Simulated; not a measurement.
## K2PtCl6 (model structure, started from the K2PtCl6 type, Fm-3m, No. 225, 9 atoms in the cell)

Level of theory: PBE (PAW).

Settings: plane-wave cutoff 500 eV, 8×8×8 k mesh, Fermi–Dirac smearing 0.05 eV, scalar-relativistic PAW data made under PBE.

Cell (relaxed at this level):

```cif
data_Cl6K2Pt
_chemical_formula_sum 'K2 Pt1 Cl6'
_space_group_name_H-M_alt 'P 1'
_space_group_IT_number 1
_cell_length_a 7.08316
_cell_length_b 7.08316
_cell_length_c 7.08316
_cell_angle_alpha 60.000
_cell_angle_beta 60.000
_cell_angle_gamma 60.000
loop_
_space_group_symop_operation_xyz
  'x, y, z'
loop_
_atom_site_label
_atom_site_type_symbol
_atom_site_fract_x
_atom_site_fract_y
_atom_site_fract_z
_atom_site_occupancy
K1 K 0.25000 0.25000 0.25000 1
K2 K 0.75000 0.75000 0.75000 1
Pt1 Pt 0.00000 0.00000 0.00000 1
Cl1 Cl 0.76578 0.23422 0.23422 1
Cl2 Cl 0.23422 0.76578 0.76578 1
Cl3 Cl 0.23422 0.76578 0.23422 1
Cl4 Cl 0.76578 0.23422 0.76578 1
Cl5 Cl 0.23422 0.23422 0.76578 1
Cl6 Cl 0.76578 0.76578 0.23422 1
```

band gap: 1.79 eV (on the SCF k mesh)

Note: the relaxation could raise the start's symmetry but not lower it, so the cell can be a saddle point.

Spin–orbit coupling is not included.

Static lattice: no zero-point or thermal effects.

The result took around 110 core-seconds (rough).

A model structure was made by putting elements into a prototype or built by hand; it is no filed structure, need not be a known phase, and can be a saddle point held by its symmetry.

The program is a quantum-chemistry and plane-wave code.
